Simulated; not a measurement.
Output of an unnamed-code run (abridged):

```
WARN dft: RAYON_NUM_THREADS=1 ignored (pool sized by the plan → 1); use --threads N
basis.fft_grid_basis auto: the FFT boxes are laid along the combinations [[1, 0, 1], [0, 1, 1], [0, 0, 1]] of the cell's own vectors, 4.016, 4.016 and 6.124 Å …
Pseudopotentials: kind: paw
Pseudopotential: Lu, paw, valence charge 25
Pseudopotential: Mn, paw, valence charge 15
Pseudopotential: Ge, paw, valence charge 14
Crystal: 5 atoms, lattice volume = 87.505 Å³
Basis set: ecut = 420 eV, 1711 PW (Γ), FFT grids on a1+a3, a2+a3, a3
Bands: 55, of which v1, the nominal top of the filled ones, is band 42 counted from 1 (41 counted from 0)
Symmetry: 16 space group operations
Space group: I4/mmm (ITA 139), of the structure as read, at distance tolerance 4.4e-5 Å
Magnetic group: BNS 139.531 (UNI 1191), of the structure as read, at distance tolerance 4.4e-5 Å
k-points: 40 of 343
PAW frozen core: Lu, regenerated for the run's functional, and the local potential with it
PAW frozen core: Mn, regenerated for the run's functional, and the local potential with it
PAW frozen core: Ge, regenerated for the run's functional, and the local potential with it
Initial density: superposition of atomic densities (chi_scale 0.1, normalization cell, long waves kept (reshape's long-wave potential 0.01 eV rms))
Starting moments: Σ|m| = 8 μB on 2 of 5 sites
Initial wavefunctions: pseudopotential atomic-orbital guess
Eigensolver: davidson
Functional: x = slater, c = lda
SCF iter   1: F=—  HF=-30610.577200 eV  |F-HF|=—  |Δ(HF+E_count)|=         —  Δρ=1.22e-1 (↑1.22e-1 ↓5.99e-2)  dr2=4.30e0  dr2_m=6.36e0  M=4.249 μB ∫|m|=4.835 μB  β_m=0.30  ethr=3.10e-3  ⟨swp⟩=5.9  Hψ=17984  notcnv=0
Mixer restart at iter 1: flushing history
all-band conjugate gradients solve this SCF's bands
preconditioner: auto → Kerker (q_TF=auto, 2.704 Å⁻¹)
spin=Collinear: Kerker preconditioning applied to the charge; magnetization (m = ρ↑ − ρ↓) channel mixes plain (no charge-response kernel on spin).
SCF iter   2: F=—  HF=-30608.222279 eV  |F-HF|=—  |Δ(HF+E_count)|=    2.35e0  Δρ=5.51e-2 (↑5.51e-2 ↓4.90e-2)  dr2=3.81e-1  dr2_m=2.07e0  M=4.523 μB ∫|m|=5.162 μB  β_m=0.44  ethr=3.10e-3  ⟨swp⟩=3.4  Hψ=9319  notcnv=0  defer=158
   [... lines left out ...]
SCF iter  12: F=—  HF=-30608.967910 eV  |F-HF|=—  |Δ(HF+E_count)|=   1.55e-6  Δρ=1.00e-4 (↑1.00e-4 ↓2.81e-5)  dr2=1.12e-5  dr2_m=1.44e-6  M=4.289 μB ∫|m|=4.940 μB  β_m=0.70  ethr=1.26e-7  ⟨swp⟩=2.4  Hψ=8075  notcnv=0  defer=176
SCF iter  13: F=—  HF=-30608.967908 eV  |F-HF|=—  |Δ(HF+E_count)|=   1.37e-6  Δρ=1.43e-5 (↑1.43e-5 ↓1.06e-5)  dr2=5.41e-7  dr2_m=1.19e-8  M=4.289 μB ∫|m|=4.939 μB  β_m=0.78  ethr=1.35e-8  ⟨swp⟩=2.2  Hψ=7651  notcnv=0  defer=176
SCF iter  14: F=—  HF=-30608.967908 eV  |F-HF|=—  |Δ(HF+E_count)|=   1.61e-7  Δρ=3.57e-6 (↑3.57e-6 ↓3.07e-6)  dr2=4.98e-8  dr2_m=4.39e-10  M=4.289 μB ∫|m|=4.939 μB  β_m=0.88  ethr=6.52e-10  ⟨swp⟩=2.5  Hψ=7949  notcnv=0  defer=176
SCF iter  15: F=-30608.967908 eV  HF=-30608.967908 eV  |F-HF|=6.25e-8  |Δ(HF+E_count)|=   1.11e-8  Δρ=3.58e-6 (↑3.23e-6 ↓3.58e-6)  dr2=5.90e-8  dr2_m=7.03e-11  M=4.289 μB ∫|m|=4.939 μB  ethr=6.00e-11  ⟨swp⟩=11.2  Hψ=25806  notcnv=0
SCF 1 converged in 15 iterations: F = -30608.967908 eV  dr2 = 5.90e-8
WARN: an SCF from antiferromagnetic starting moments (0.00, -4.00, 4.00, 0.00, 0.00 Bohr magnetons, atom by atom) was not made, by what the run has read of …
SCF converged after 15 iterations
Magnetization: 4.2885 μB (43.6443 up, 39.3557 down)
Absolute magnetization: 4.9393 μB (∫|ρ↑−ρ↓|, with the PAW one-centre terms)
Spin contamination: 0.2022 ħ² per cell (⟨S²⟩ above its minimum at these occupations)
Per-site moments (μB) at R_I (Å): [(-0.05980655496166622, 1.2748351207220763), (2.177197532532641, 1.03224620764486), (2.1771975325326416, 1.03224620764486), (-0.05762344791418473, 1.00602645), (-0.05762344791418495, 1.00602645)]
Free energy (F): -30608.967908 eV
Harris-Foulkes:  -30608.967908 eV  (|F-HF|=6.25e-8)
Internal energy: -30608.854315 eV  (E = F + TS)
E sigma→0 (E₀):  -30608.911112 eV
Entropy (-TS):   -0.113593 eV (-22.719 meV/atom)
Fermi energy:    13.813956 eV
--- Per-component energies (eV) ---
  E_band       = -646.931304
  E_kinetic    = 1239.978900
  E_local      = -14602.292070  (includes V_loc(G=0)·N_el)
  E_nonlocal   = 2061.284383
  E_hartree    = 6170.179465
  E_xc         = -565.217253
  E_vxc        = -661.616198  (∫ρ·V_xc dr)
  E_paw        = -13592.665357  (= ΣΔE_a)
  E_vpaw       = -1024.631448  (= ΣTr[D̂ρ^β])
  E_aug_tail   = 0.000188  (compensation charges beyond the density's cutoff)
  E_ewald      = -11327.025402
  E_core_change = 6.902830  (= ΣΔE_core)
  E_smearing   = -0.113593  (= −TS)
  E_closure    = -0.000000  (closes the sum)
  Σ components = -30608.967908   (vs F -30608.967908, Δ=0.00e0)
   [... lines left out ...]
--- Stress (GPa, compression-positive) ---
      -17.246747       0.000000       0.000000
        0.000000     -17.246747      -0.000000
        0.000000      -0.000000     -13.232567
  P = ⅓ Tr σ = -15.9087 GPa (-159.087 kbar)
  The stress holds the Pulay correction. Without it, at fixed plane waves, as pw.x and ABINIT print it: P = -16.0109 GPa
--- Band table (eV; the first three rows and the last of 80) ---
  k-point 0 ↑: bands = ["-65.4783", "-65.4594", "-42.5977", "-34.6228", "-34.6228", "-34.6093", "-34.5886", "-34.5304", "-34.5304", "-13.2585", "-13.2585", "-13.1459", "-10.5743", "-10.4836", "-10.4836", "-10.4030", "-10.3925", "-10.3908", [...]
  k-point 1 ↑: bands = ["-65.4765", "-65.4611", "-42.5973", "-34.6250", "-34.6073", "-34.6039", "-34.5905", "-34.5501", "-34.5287", "-13.2709", "-13.2692", "-13.1430", "-10.5736", "-10.4870", "-10.4834", "-10.4013", "-10.3911", "-10.3887", [...]
  k-point 2 ↑: bands = ["-65.4725", "-65.4651", "-42.5963", "-34.6300", "-34.6028", "-34.5947", "-34.5942", "-34.5611", "-34.5250", "-13.2957", "-13.2928", "-13.1380", "-10.5723", "-10.4899", "-10.4828", "-10.3980", "-10.3907", "-10.3877", [...]
  k-point 39 ↓: bands = ["-63.1534", "-63.1348", "-42.6181", "-32.3785", "-32.3781", "-32.3256", "-32.3044", "-32.2856", "-32.2852", "-13.2913", "-13.2783", "-13.1986", "-10.5893", "-10.4978", "-10.4974", "-10.4193", "-10.4072", "-10.4028", [...]
```

The structure:

```xyz
5
Lattice="-2.0080 2.0080 5.4255 2.0080 -2.0080 5.4255 2.0080 2.0080 -5.4255" Properties=species:S:1:pos:R:3 pbc="T T T"
Lu     0.0000     0.0000     0.0000
Mn     0.0000     2.0080     2.7127
Mn     2.0080     0.0000     2.7127
Ge     0.0000     0.0000     6.6449
Ge     0.0000     0.0000     4.2060
```
Moments meant for the start (each program seeds them in its own way; μB, in the order of the atoms Lu Mn Mn Ge Ge): 0.0 4.0 4.0 0.0 0.0.

### Question
What input produced this log?

### Answer
Other spellings and defaults could give the same log, and not every line can be read from it. The input that was run (DFT, LDA (PW92), plane waves, PAW files made with PBE):

Unnamed-code input:
```yaml
# Lu(MnGe)2
crystal:
  lattice:
    - [-2.008015, 2.008015, 5.425460]
    - [2.008015, -2.008015, 5.425460]
    - [2.008015, 2.008015, -5.425460]
  atoms:
    - { symbol: Lu, position_ang: [0.000000, 0.000000, 0.000000] }
    - { symbol: Mn, position_ang: [0.000000, 2.008015, 2.712730], spin: 4.0 }
    - { symbol: Mn, position_ang: [2.008015, 0.000000, 2.712730], spin: 4.0 }
    - { symbol: Ge, position_ang: [-0.000000, 0.000000, 6.644886] }
    - { symbol: Ge, position_ang: [0.000000, -0.000000, 4.206034] }
basis:
  ecutwfc: 420.0
kpoints:
  mp_grid: { grid: [7, 7, 7] }
hamiltonian:
  xc: lda
  pseudopotentials: { paw: { folder: ./paw }, kind: paw }
magnetization:
  spin_polarized: true
scf:
  occupations: { method: fermi_dirac, width: 0.1 }
output:
  forces: true
  eigenvalues: true
  stress: true
```

The starting cell comes from a database of computed structures (which also holds hypothetical and non-ambient phases and stackings), without a prior relaxation at this level. Spin-orbit coupling is off. The magnetic order is the one reached from the typed start; others were not searched systematically. The program warned that, by what it read of turns of the moments, another magnetic order lies lower. With a pressure of about -16 GPa the cell is away from its equilibrium volume at this level. Forces in this geometry exceed 1 eV/Å. The unnamed code's pressure includes its estimate of the finite-basis (Pulay) stress.

The unnamed code is an electronic-structure program.
